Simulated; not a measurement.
# Band gap of ZrSiO₄ (I4₁/amd, No. 141): levels of theory against measurement

Reference value: 6 eV (measured, temperature not stated, no zero-point or thermal correction, experimental value as cited; as tabulated in Pruneda and Artacho (2005), arXiv:cond-mat/0410737).

```json
[
 {"level (code)": "LDA", "value (eV)": "4.66", "cell (Å³/atom)": "10.90"},
 {"level (code)": "PBEsol+SOC", "value (eV)": "4.70 (indirect)", "cell (Å³/atom)": "10.90"},
 {"level (code)": "PBE-D3(BJ)", "value (eV)": "4.68", "cell (Å³/atom)": "11.02"},
 {"level (code)": "r²SCAN+SOC", "value (eV)": "?", "cell (Å³/atom)": "10.90"},
 {"level (code)": "r²SCAN+rVV10", "value (eV)": "5.27", "cell (Å³/atom)": "10.88"},
 {"level (code)": "HSE06+SOC", "value (eV)": "?", "cell (Å³/atom)": "10.90"},
 {"level (code)": "PBE0", "value (eV)": "7.24", "cell (Å³/atom)": "10.95"}
]
```

**Question.** Fill in the missing entries.

**Answer.** 
- r²SCAN+SOC, value (eV): 5.31 (indirect)
- HSE06+SOC, value (eV): 6.53 (indirect)

Differences against the reference: LDA -1.34 eV, PBEsol+SOC -1.30 eV, PBE-D3(BJ) -1.32 eV, r²SCAN+SOC -0.69 eV, r²SCAN+rVV10 -0.73 eV, HSE06+SOC +0.53 eV, PBE0 +1.24 eV.

Once the reference is moved by up to 0.42 eV (a margin picked here for doubts on the reference and the settings, and for temperature and zero-point motion) and values within 0.03 eV count as equal, the nearest can be HSE06+SOC (+0.53 eV) or r²SCAN+SOC (-0.69 eV). By the same margin the farthest can be LDA (-1.34 eV), PBE-D3(BJ) (-1.32 eV) or PBE0 (+1.24 eV).

Semilocal Kohn–Sham gaps run low as a rule, and all computed gaps are for a static lattice, while measured ones hold electron–phonon shifts unless said otherwise. Levels without +SOC have no spin–orbit coupling; where heavier elements are present it shifts gaps, mostly down, and can invert bands.  PBE-D3(BJ), r²SCAN+rVV10, PBE0: the gap is read on the k mesh or supercell of the run alone and can be too large. Values are at the PBEsol cell; PBE-D3(BJ) at the level's own relaxed cell; r²SCAN+rVV10 at the level's own equilibrium cell; PBE0 at the r²SCAN cell. Cutoffs and k meshes differ between the levels. The program's density-functional and Hartree–Fock values are scalar-relativistic unless marked +SOC, with PAW data made under PBE.

Differences are worked out from the printed values.
